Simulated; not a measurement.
The (100) surface of rock-salt TiN, Nb on half the Ti sites of the top plane, c(2x2) (bottom of the slab: a bare face, its two planes held)

These are PBE (plane waves to 420 eV, PAW) values and carry that method's errors.

Model: 24-atom slab, 10.6 Å thick at the start with caps and adatoms (thin: gaps and levels are the slab's own), 9x9x1 mesh, Fermi-Dirac 0.1 eV, dipole correction, 8 atoms held, the rest relaxed; start symmetry kept, larger cells not searched; no spin, no spin-orbit, no U. It is one candidate, not shown to be the stable structure of the face.

```yaml
work_function_of_the_top_face: 2.93 eV
energy_released_by_relaxation: 0.48 eV
cost: roughly 4 core-minutes
```
